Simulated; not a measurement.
Formation energies of neutral defects against the elements (graphite for carbon, diatomic gases, S8), in zinc-blende BN (eV), each at one geometry relaxed with PBE and evaluated with PBE, r2SCAN. Details: 64-site cell; 2×2×2 shifted k-points; charged states image-corrected; no Hubbard U; not converged in cell size; in neutral Si on the B site the extra electron sits in the host's conduction band, not in a defect level, so that its energy includes band filling that depends on cell and mesh; flagged in the runs: for some of the defects a doubtful potential alignment, a strain field that reaches the edge of the cell.

```csv
defect,x: PBE (eV),y: r2SCAN (eV)
Al on the B site,2.60,2.20
Si on the B site,5.68,5.70
Fe on the B site,7.18,7.12
Co on the B site,7.20,6.91
S on the N site,8.49,8.93
Zr on the B site,10.75,10.57
Ce on the B site,13.70,13.40
Nb on the B site,11.05,?
```

Problem. Fit a straight line to the 7 complete rows and predict the last.

Solution. Means: x = 7.943, y = 7.833; Sxx = 76.125, Sxy = 76.486. Slope 76.486 / 76.125 = 1.00, intercept 7.833 − 1.00 × 7.943 = -0.11 eV; the rows scatter by 0.31 eV about the line, and R² = 0.99. Prediction: -0.11 + 1.00 × 11.05 = 10.94 eV. The calculation gave 10.68 eV, 0.26 eV below the line, within its scatter.
